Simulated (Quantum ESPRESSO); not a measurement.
## Short convergence ladders for NbC (Fm-3m, 2 atoms in the cell)

```
NbC
1.0
   -2.22830     0.00000     2.22830
    0.00000     2.22830     2.22830
   -2.22830     2.22830     0.00000
Nb C
1 1
Direct
  0.00000   0.00000   0.00000
  0.50000   0.50000   0.50000
```

Base method: PBE, PSlibrary ultrasoft (PBE) pseudopotentials (plane waves; Quantum ESPRESSO 7.5).

Base settings: ecutwfc = 55 Ry; ecutrho = 440 Ry; occupations = smearing; smearing = fd; degauss = 0.0073499 Ry; potentials = {Nb: Nb.pbe-spn-rrkjus_psl.1.0.0.UPF, C: C.pbe-n-rrkjus_psl.1.0.0.UPF}; K_POINTS = automatic 11 11 11 0 0 0; conv_thr = 1e-10 Ry; mixing_beta = 0.5.

**Zone-centre phonons against the cutoff**

In this ladder: ph.x.tr2_ph = 1e-14; ph.x.fildyn = dyn.G; dynmat.x.fildyn = dyn.G; dynmat.x.asr = simple. Moved along: ecutrho.

The mesh stays at the base's, so the ladder's end is converged at best in this setting alone.

Frequencies are those of the unrelaxed cell, without the LO-TO term of polar crystals.

Only quantities that move along the ladder and can be compared are tabulated.

| ecutwfc | highest zone-centre frequency (cm⁻¹) |
|---|---|
| 28 Ry | 547.9 |
| 33 Ry | 534.0 |
| 38 Ry | 537.0 |
| 47 Ry | 537.7 |
| 55 Ry | 538.0 |
| 82 Ry | 537.8 |

Coarsest ecutwfc that holds the highest zone-centre frequency within 1 cm⁻¹ of the last step, with all finer ones: 38 Ry; the step before is off by 3.8 cm⁻¹.

**Zone-centre phonons against the mesh**

In this ladder: ph.x.tr2_ph = 1e-14; ph.x.fildyn = dyn.G; dynmat.x.fildyn = dyn.G; dynmat.x.asr = simple.

Frequencies are those of the unrelaxed cell, without the LO-TO term of polar crystals.

Only quantities that move along the ladder and can be compared are tabulated.

| K_POINTS | highest zone-centre frequency (cm⁻¹) |
|---|---|
| automatic 4 4 4 0 0 0 | 394.1 |
| automatic 5 5 5 0 0 0 | 486.3 |
| automatic 6 6 6 0 0 0 | 506.3 |
| automatic 10 10 10 0 0 0 | 539.6 |
| automatic 15 15 15 0 0 0 | 537.2 |
| automatic 19 19 19 0 0 0 | 537.7 |

Coarsest K_POINTS that holds the highest zone-centre frequency within 5 cm⁻¹ of the last step, with all finer ones: automatic 10 10 10 0 0 0; the step before is off by 31 cm⁻¹.

On the base run: the starting cell has typed, rounded lattice constants, without a prior relaxation at this level. Its lattice was rescaled by up to half a per cent. Spin polarisation is off. In the base run, with a pressure of about 5 GPa the cell is away from its equilibrium volume at this level.
